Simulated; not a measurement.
Structure of amorphous Si$_{28}$O$_{28}$ (periodic cell):

```
OSi
1.0
    9.04172     0.23250    -0.07168
    0.23250    10.59293    -0.20789
   -0.07168    -0.20789    10.13188
Si O
28 28
Direct
  0.92032   0.16223   0.88680
  0.26360   0.51806   0.96455
  0.92433   0.53581   0.02810
  0.18473   0.19473   0.10463
  0.87184   0.71311   0.88812
  0.79917   0.95825   0.94074
  0.68244   0.02397   0.22702
  0.93316   0.46017   0.45605
  0.45027   0.37726   0.07667
  0.27164   0.46796   0.68826
  0.09293   0.67142   0.77313
  0.32279   0.37001   0.48731
  0.29911   0.77381   0.41514
  0.83783   0.94464   0.50777
  0.58020   0.93507   0.72192
  0.61588   0.32198   0.25782
  0.08134   0.72300   0.52945
  0.53030   0.65818   0.68976
  0.01430   0.08173   0.58809
  0.33382   0.97258   0.53577
  0.55984   0.57754   0.41756
  0.34345   0.98445   0.25563
  0.57003   0.35406   0.48361
  0.78025   0.39164   0.61758
  0.76147   0.49838   0.28590
  0.72630   0.54943   0.78384
  0.76052   0.37360   0.92099
  0.10240   0.29539   0.39345
  0.40741   0.65166   0.36188
  0.72186   0.91769   0.62445
  0.45463   0.02315   0.64711
  0.33163   0.26311   0.05966
  0.22849   0.65886   0.89558
  0.68550   0.17729   0.21690
  0.63693   0.99185   0.86513
  0.97945   0.15413   0.73214
  0.51560   0.97234   0.20922
  0.77907   0.96256   0.10260
  0.60202   0.67615   0.54178
  0.94016   0.81562   0.48023
  0.59457   0.34209   0.97833
  0.23958   0.05324   0.14629
  0.27022   0.84807   0.27377
  0.09685   0.51851   0.71567
  0.17132   0.99747   0.60698
  0.85209   0.57459   0.17392
  0.31446   0.41820   0.83735
  0.75211   0.98135   0.36928
  0.06553   0.18298   0.98388
  0.50507   0.80222   0.75187
  0.10369   0.49076   0.03626
  0.03522   0.58514   0.46570
  0.10630   0.26678   0.23299
  0.04033   0.17192   0.46447
  0.34242   0.06027   0.40261
  0.36921   0.59667   0.66514
```

Methods: PBE, scalar-relativistic without spin-orbit coupling; r2SCAN, scalar-relativistic without spin-orbit coupling; HSE06, scalar-relativistic without spin-orbit coupling. Neutral PBE cell, which sets geometry, pressure and energy: sampling: a 2×2×2 Γ-centred mesh; Fermi-Dirac width 0.02 eV; no spin polarisation. The usual formal charges leave 56 electrons over, so the level spacing at the Fermi energy parts defect or band states and needn't be the band gap. Exact exchange is cut at the faces of this 9 Å cell, which leaves hybrid gaps a finite-size error.

The cell was made by melting and quenching with the CHGNet potential and then relaxed with DFT. O atoms were pushed apart under 1.9 Å during the dynamics, to hinder bonds among them. The hot cell started wider than the set density and was brought back towards it in steps. It is the lowest in DFT energy of 2 quenches. It is a model cell: composition and starting density were chosen by hand, and all elements were melted together. No dispersion term was used. Its density started from a set value of 2.15 and ended at 2.11 g/cm³. The simulated quench (nominally 360 K/ps over its main leg) is rapid and tends to freeze in more defects than a deposited or slowly cooled glass has. One small periodic cell is one sample of the glass; other quenches scatter about these values. Volume and shape were free in the relaxation.

Question: Give the pressure, the energy against reference phases and the spacing of the highest filled and lowest empty levels.

Answer: 
| Property | Value |
|---|---|
| Pressure on a 2×2×2 Γ-centred mesh | 0.00 GPa |
| Largest force and stress component on that mesh (the relaxation ran on the zone centre alone) | 0.34 eV/Å and 0.3 GPa |
| Energy relative to alpha cristobalite + silicon (lowest mix at this level among the phases computed, not always the ambient ones) | 343 meV/atom |
| Level spacing at the Fermi energy on a 2×2×2 Γ-centred mesh (PBE) | 0.60 eV |
| Level spacing at the Fermi energy at the zone centre (PBE, no spin polarisation) | 0.87 eV |
| Level spacing at the Fermi energy at the zone centre (r2SCAN, spin-polarised: opposed local moments that sum to zero, 1.2 μB in absolute magnetisation) | 0.93 eV |
| Level spacing at the Fermi energy at the zone centre (HSE06, spin-polarised: opposed local moments that sum to zero, 1.3 μB in absolute magnetisation) | 1.32 eV |
| Distance between the nearest levels spread over more than a fifth of the atoms or a third of the atoms of their main element (six at least) (PBE, zone centre) | 1.50 eV |

Question: At PBE and the zone centre, how localised are the states just below and above the Fermi level (participation number: the atoms over which a state spreads)?

Answer: The highest filled state is spread over 8.3 atoms' worth, largest on Si12, with weights by element (charge in smoothed Voronoi cells) Si 0.83, O 0.17. The lowest empty state is spread over 12.4 atoms' worth, largest on Si12, with weights by element (charge in smoothed Voronoi cells) Si 0.81, O 0.19.

At PBE the levels at the filled edge of the gap are localised (band-tail or defect states), and the nearest spread-out levels lie 1.5 eV apart at the zone centre.

Cut-offs for bonds: Si-Si 2.60 Å, Si-O 1.92 Å, O-O 1.58 Å. Two cations that share two anions don't count as bonded, nor two that share one unless they lie closer than Si-Si 2.38 Å.

A PBE run started with 1 μB on atoms that lack a bond or may hold spare charge lost its moments; other starts weren't tried.
